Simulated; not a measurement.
Start of a relaxation of Ni(Si,Ge) alloy cell Ni8Ge7Si (MnP type start), prepared with a machine-learned potential:

```xyz
16
Lattice="-5.3394 3.4807 0.0020 5.3394 3.4807 -0.0020 0.0022 -3.4807 -5.8012" Properties=species:S:1:pos:R:3 pbc="T T T"
Ge    -1.0069     2.6187    -2.3793
Ge     4.3325     2.6024    -2.3813
Ge    -4.2998     0.8702    -3.4187
Ge     0.9994     0.8702    -3.4251
Ge    -1.6515     0.8702    -5.2835
Si     3.6574     0.8702    -5.3217
Ge    -3.6749     2.6039    -0.4999
Ge     1.6645     2.6172    -0.5019
Ni    -2.5905     0.8702    -1.7852
Ni     2.7168     0.8702    -1.8213
Ni    -2.6982     2.6696    -4.0095
Ni     2.6412     2.5515    -4.0115
Ni    -0.0863     2.6643    -4.7226
Ni    -0.0863    -0.9239    -4.7226
Ni     0.0737     4.3509    -1.0711
Ni     0.0267     0.8702    -1.0548
```

Level of theory: PBE (plane waves to 420 eV, PAW). No spin–orbit coupling; the runs are not spin-polarised. Its k-point mesh 6×6×6, Fermi–Dirac width 0.05 eV.

Held fixed: nothing of the cell; free forces relaxed under 0.03 eV/Å.

Task: What does it relax into, and how much energy is released?

Result: The energy falls by 0.040 eV, and the end has space group Cm, which the start had and the run cannot lower.

```xyz
16
Lattice="-5.3682 3.4654 -0.0009 5.3682 3.4654 0.0009 -0.0009 -3.4654 -5.8230" Properties=species:S:1:pos:R:3 pbc="T T T"
Ge    -1.0129     2.6147    -2.4015
Ge     4.3553     2.5833    -2.4006
Ge    -4.3074     0.8663    -3.4145
Ge     0.9831     0.8663    -3.4340
Ge    -1.6620     0.8663    -5.3052
Si     3.6922     0.8663    -5.3401
Ge    -3.6969     2.5992    -0.4966
Ge     1.6713     2.5989    -0.4958
Ni    -2.6213     0.8663    -1.7677
Ni     2.7002     0.8663    -1.8094
Ni    -2.6947     2.6608    -4.0449
Ni     2.6735     2.5373    -4.0441
Ni    -0.0639     2.6593    -4.7267
Ni    -0.0639    -0.9266    -4.7267
Ni     0.0420     4.3317    -1.0999
Ni    -0.0022     0.8663    -1.0761
```
